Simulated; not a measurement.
Take KBr in the rock salt structure (space group Fm-3m, No. 225) as the base.

```yaml
crystal:
  lattice:
    - [0.00000, 3.35273, 3.35273]
    - [3.35273, 0.00000, 3.35273]
    - [3.35273, 3.35273, 0.00000]
  atoms:
    - { symbol: K, position: [0.00000, 0.00000, 0.00000] }
    - { symbol: Br, position: [0.50000, 0.50000, 0.50000] }
```

Cartesian axes are those of the cell as printed.

The values are results of plane-wave PAW DFT at the PBE level (unnamed code 420 eV), no SOC, not measurements.

For the base:

- Electron mass: 0.39 mₑ (at Γ)

One thing is altered: tensor shear ε_xy = +0.29 % (engineering shear γ = 0.0058); the atoms relax in the strained cell.

Task: What does the calculation give for the stress after the change?

Result: The stress (xx, yy, zz, yz, xz, xy; compression positive) amounts to (0.00, 0.00, 0.00, 0.00, 0.00, -0.03) GPa.

Task: Estimate the effect on the electron mass.

Result: The electron mass stays 0.39 mₑ (at Γ).

The levels and masses belong to the bands next to the band gap. Masses are band curvatures over ±0.01 Å⁻¹ around the edge. Whether these cells are dynamically stable was not tested.
